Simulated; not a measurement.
ZrS2: pressure series

The parent structure is ZrS₂ in the CdI2 type structure (space group P-3m1, No. 164; a = 3.674 Å, c = 5.860 Å; layered, stacked along the Cartesian z axis).

Cell and atoms are relaxed at each pressure.

Method: r2SCAN+rVV10, PAW, cutoff 500 eV, spin-orbit coupling left out.

| case | gap character | smallest direct gap | volume per atom | band gap |
|---|---|---|---|---|
| base | indirect, K–Γ (87 % along) → L | 1.81 eV | 22.84 Å³ | 1.17 eV |
| pressure −1 GPa | – | 1.97 eV | 23.91 Å³ | 1.34 eV |
| pressure 0.3 GPa | indirect, K–Γ (87 % along) → L | 1.77 eV | 22.62 Å³ | 1.12 eV |
| pressure 1.5 GPa | indirect, Γ → L | 1.67 eV | 21.92 Å³ | 0.98 eV |
| pressure 3 GPa | indirect, Γ → L | 1.58 eV | 21.27 Å³ | 0.83 eV |
| pressure 5 GPa | indirect, Γ → L | 1.48 eV | 20.60 Å³ | 0.66 eV |
| pressure 7.5 GPa | indirect, Γ → L | (withheld) | (withheld) | (withheld) |
| pressure 10 GPa | indirect, Γ → L | 1.33 eV | 19.38 Å³ | 0.33 eV |

Q: Fill in the withheld entries from the trend.

A: 
- pressure 7.5 GPa, smallest direct gap: 1.40 eV
- pressure 7.5 GPa, volume per atom: 19.93 Å³
- pressure 7.5 GPa, band gap: 0.49 eV

Load acts through the strain it causes; cell and atoms are relaxed under it. Whether these cells are dynamically stable was not tested. Competing high-pressure phases were not computed.
